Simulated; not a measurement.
zinc blende ZnS, (111) cell, strained to MgS (held in plane at the PBE lattice of zinc blende MgS, not of its stable rock salt phase): strain +4.68 and +4.68 % in plane, -2.56 % along the normal after relaxing.

```
CELL_PARAMETERS angstrom
      4.02918     0.00000     0.00000
     -2.01459     3.48937     0.00000
      0.00000     0.00000     9.18727
ATOMIC_POSITIONS crystal
  Zn 0.00000 0.00000 0.99659
  S  0.00000 0.00000 0.25341
  Zn 0.33333 0.66667 0.32993
  S  0.33333 0.66667 0.58674
  Zn 0.66667 0.33333 0.66326
  S  0.66667 0.33333 0.92007
```

Methods: PBE (plane waves to 420 eV, PAW); HSE06 (plane waves to 420 eV, PAW); HSE06 with spin-orbit coupling (plane waves to 420 eV, PAW). Geometries and values that name no level are of the first. Values not marked SOC have no spin–orbit coupling; PBE gaps are too small against experiment. Fermi–Dirac width 0.01 eV. HSE06 ran on meshes of its own (6×6×2); its edges and gaps are taken over the mesh and over extra points off it, mostly where PBE has its edges.

All levels ran on one geometry.

```tsv
level	mesh	gap (eV)	valence edge over the mean potential (eV)	conduction edge (eV)
HSE06	6×6×2	2.68	1.07	3.74
HSE06+SOC	6×6×2	2.67	1.07	3.74
```
